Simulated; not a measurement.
Consider the strain energy of Si, cell A over cell B. The value is E(A) − E(B), in meV per atom.

A: Si (diamond, Fd-3m), 2 atoms in the cell, k-point mesh 12×12×12 on the run's own vectors.
```
CELL_PARAMETERS angstrom
     -3.86809     0.00000     0.00000
     -1.93404    -1.93440     2.73413
     -1.93404     1.93440     2.73413
ATOMIC_POSITIONS crystal
  Si 0.87501 0.37499 0.87499
  Si 0.12499 0.62501 0.12501
```

B: Si (diamond, Fd-3m), 4 atoms in the cell, strained: lattice held at the given values, k-point mesh 8×8×6 on the run's own vectors.
```
Si
1.0
    3.84030     0.00000     0.00000
    0.00000     3.84030     0.00000
    0.00000     0.00000     5.43100
Si
4
Cartesian
  0.00000   0.00000   0.00000
  1.92015   0.00000   1.35775
  1.92015   1.92015   2.71550
  0.00000   1.92015   4.07325
```

Plane-wave PAW calculations with the program, its default PAW set, cutoff 420 eV, 500 eV for r2SCAN. The structures are at rest with PBE, within the held lattices; other levels are single points on them. HSE06 runs on coarser k-point meshes, mended by the PBE difference between the two meshes. Neutral cells; Fermi-Dirac smearing of at most 0.05 eV in the solids, energies taken to zero width. The lattices are those relaxed with PBE or held as stated, so at other levels the solids can be strained, which adds to the spread. A dispersion term (D3(BJ), or D4 for r2SCAN) was computed beside these levels and is taken off wherever the name lacks it. No zero-point or thermal terms.

Levels: PBE, LDA, RPBE, r2SCAN, HSE06, HSE06+D3(BJ).

Question: Do the levels agree on which is lower?

Answer: Si (diamond, Fd-3m) (A): PBE (-3), RPBE (-8); Si (diamond, Fd-3m) (B): LDA (6), HSE06 (3), HSE06+D3(BJ) (10); too close to call: r2SCAN (0) (values in meV/atom; within 2 meV/atom of zero counts as too close to call). The levels span 18 meV/atom, from RPBE (-8) to HSE06+D3(BJ) (10). They disagree on the sign.
